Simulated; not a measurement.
## TiB2, response to strain

The reference is TiB2 (space group P6/mmm, No. 191; a = 3.017 Å, c = 3.185 Å).

Strains are applied to the cell and any free atomic positions relax.

The values are results of PBEsol (PAW; 420 eV plane waves; no spin-orbit coupling), not measurements.

Candidates:
(a) isotropic strain +0.50 %
(b) isotropic strain +1.50 %
(c) isotropic strain +2.00 %

Notes on the quantities. energy relative to the base: free energy F.

### Question
Order them by energy relative to the base, highest first.

### Answer
(c) isotropic strain +2.00 % (+24 meV/atom), (b) isotropic strain +1.50 % (+14 meV/atom), (a) isotropic strain +0.50 % (+1.6 meV/atom)

The mesh was chosen for an insulator and is coarse for the gapless case. No phonon test of stability was made. All final runs are without spin polarisation.
